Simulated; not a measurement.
A computed series for Ge2Sb2Te5: response to strain

The reference is Ge2Sb2Te5 in the Petrov stacking, one of several proposed, with the Ge layers next to the Te–Te gap and the Sb layers inside the block (space group P-3m1, No. 164; a = 4.233 Å, c = 17.441 Å). Axes: x lies along a and z along c of the hexagonal cell.

Strains are applied to the cell and any free atomic positions relax; under biaxial strain the out-of-plane vector relaxes too.

Computed with PBE-D3(BJ), no spin-orbit coupling.

Notes on the quantities. pressure: mean of the normal stresses, compression positive.

```json
[
 {"variant": "base", "pressure": "0.0 GPa", "shortest interatomic distance": "2.832 Å"},
 {"variant": "biaxial strain −0.62 %, plane normal [001], relaxed out of plane", "pressure": "0.3 GPa", "shortest interatomic distance": "2.824 Å"},
 {"variant": "biaxial strain +1.45 %, plane normal [001], relaxed out of plane", "pressure": "-0.7 GPa", "shortest interatomic distance": "2.850 Å"},
 {"variant": "biaxial strain +3.12 %, plane normal [001], relaxed out of plane", "pressure": "-1.5 GPa", "shortest interatomic distance": "2.871 Å"},
 {"variant": "isotropic strain −3.09 %", "pressure": "(withheld)", "shortest interatomic distance": "2.775 Å"},
 {"variant": "uniaxial strain ε_xx = −2.48 %", "pressure": "1.4 GPa", "shortest interatomic distance": "2.800 Å"},
 {"variant": "uniaxial strain ε_zz = +1.22 %", "pressure": "-0.5 GPa", "shortest interatomic distance": "2.834 Å"},
 {"variant": "uniaxial strain ε_zz = +1.49 %", "pressure": "-0.6 GPa", "shortest interatomic distance": "2.834 Å"},
 {"variant": "tensor shear ε_xz = −0.92 %", "pressure": "0.1 GPa", "shortest interatomic distance": "2.825 Å"}
]
```

Question: Complete the table.

Answer: 
- isotropic strain −3.09 %, pressure: 3.0 GPa

Whether these cells are dynamically stable was not tested. The final runs are not spin-polarised. The D3 term's C6 switches between coordination references near this geometry, which can add small steps to energies.
